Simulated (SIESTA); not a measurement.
Input and output of a self-consistent single point for a (100) slab of ZnS (cut from a parent of space group no. 186; 16 atoms in the cell) (SIESTA).

Level of theory: GGA PBE+U, numerical atomic orbitals DZP, PseudoDojo PBE standard norm-conserving potentials (rewritten from UPF to PSML) in SIESTA.

```xyz
16
Lattice="3.7849 0.0000 0.0000 0.0000 6.2037 0.0000 0.0000 0.0000 24.9864" Properties=species:S:1:pos:R:3 pbc="T T T"
Zn     1.3668     0.0009     7.0000
Zn     3.2592     3.1027     8.0987
Zn     3.2592     0.0009    10.2960
Zn     1.3668     3.1027    11.3946
Zn     1.3668     0.0009    13.5919
Zn     3.2592     3.1027    14.6905
Zn     3.2592     0.0009    16.8878
Zn     1.3668     3.1027    17.9864
S      1.3668     2.3255     7.0000
S      3.2592     5.4273     8.0987
S      3.2592     2.3255    10.2960
S      1.3668     5.4273    11.3946
S      1.3668     2.3255    13.5919
S      3.2592     5.4273    14.6905
S      3.2592     2.3255    16.8878
S      1.3668     5.4273    17.9864
```

Reference input (self-consistent single point, DFT, GGA PBE, numerical atomic orbitals DZP, PseudoDojo PBE standard norm-conserving potentials (rewritten from UPF to PSML)): XC.functional = GGA; XC.authors = PBE; potentials = PseudoDojo PBE standard; PAO.BasisSize = DZP; PAO.EnergyShift = 0.01 Ry; MeshCutoff = 400 Ry; kgrid.MonkhorstPack = 5 3 1; OccupationFunction = FD; ElectronicTemperature = 100 meV; MaxSCFIterations = 150; SCF.Mixer.Method = Pulay; SCF.Mixer.Weight = 0.2. This run's input differs from it in these lines:

```diff
@@ -48,2 +48,11 @@
 ElectronicTemperature        100.0 meV
+DFTU.ProjectorGenerationMethod 2
+DFTU.CutoffNorm              0.9
+DFTU.FirstIteration          true
+%block DFTU.proj
+  Zn 1
+  n=3 2
+  7.00 0.00
+  0.00 0.00
+%endblock DFTU.proj
```

Output, abridged:

```
        iscf     Eharris(eV)        E_KS(eV)     FreeEng(eV)     dDmax    Ef(eV) dHmax(eV)
   scf:    1   -47701.106795   -47802.299101   -47802.299126  1.319841 -0.892806 26.204861
   scf:    2   -47892.624974   -47851.707739   -47851.707739  0.316959 -1.844779 13.023762
   scf:    3   -47870.400549   -47862.692104   -47862.692112  0.263596 -2.101722  2.932503
   scf:    4   -47863.013377   -47862.782959   -47862.782976  0.043741 -2.200884  1.204399
   scf:    5   -47862.657791   -47862.662278   -47862.662301  0.120136 -2.575931  0.507849
hubbard_term: recalculating local occupations    2
   [... lines left out ...]
hubbard_term: recalculating local occupations   10
hubbard_term: maximum change in local occup.    0.000664
   scf:   14   -47869.157929   -47869.157929   -47869.157952  0.000059 -2.578918  0.000167
hubbard_term: recalculating local occupations   11
hubbard_term: maximum change in local occup.    0.000663
   scf:   15   -47869.158051   -47869.158051   -47869.158074  0.000015 -2.578965  0.000068
hubbard_term: recalculating local occupations   12
hubbard_term: maximum change in local occup.    0.000663
   scf:   16   -47869.158057   -47869.158057   -47869.158080  0.000003 -2.578970  0.000040
SCF Convergence by DM+H criterion
max |DM_out - DM_in|         :     0.0000027174
max |H_out - H_in|      (eV) :     0.0000397502
DFT+U population converged by dTol_pop criteria:
max |pop(DFT+U)_i - pop(DFT+U)_j|:     0.0006634637
SCF cycle converged after 16 iterations

Using DM_out to compute the final energy and forces
hubbard_term: recalculating local occupations   13
hubbard_term: maximum change in local occup.    0.000663
hubbard_term: recalculating Hamiltonian and forces

siesta: E_KS(eV) =           -47869.2968

siesta: E_KS - E_eggbox =    -47869.2968

siesta: Atomic forces (eV/Ang):
     1   -0.000058    1.018681    1.143287
     2    0.001097   -0.759140   -0.221343
     3   -0.000055    0.220515    0.238528
     4   -0.001282   -0.138291   -0.079296
     5   -0.001321   -0.138330    0.079240
   [... lines left out ...]
siesta: FreeEng =    -47869.296818
   [... lines left out ...]

siesta: Cell volume =        586.682567 Ang**3

siesta: Pressure (static):
siesta:                Solid            Molecule  Units
siesta:           0.00007782          0.00005745  Ry/Bohr**3
siesta:           0.00714499          0.00527462  eV/Ang**3
siesta:          11.44753503          8.45087191  kBar

siesta: Electric dipole (a.u.)  =    0.000000    0.000000    0.000017
siesta: Electric dipole (Debye) =    0.000000    0.000000    0.000043
```

The run converged in 16 iterations. Against the reference run the largest force goes from 1.695 to 1.531 eV/Å and the gap on the mesh goes from 1.888 to 2.060 eV.

The starting cell comes from a database of computed structures (which also holds hypothetical and non-ambient phases and stackings), without a prior relaxation at this level. The slab is cut from that crystal, and its faces are unrelaxed. Its lattice was rescaled in the plane by a random factor within 2.5 % of one. Spin polarisation is off, though cut faces can carry moments; a gap of a slab can lie between surface states. The U value is a test value. Values carry the incompleteness of an atom-centred basis. Forces in this geometry exceed 1 eV/Å.

Cost on one core of a shared machine: roughly 40 s.
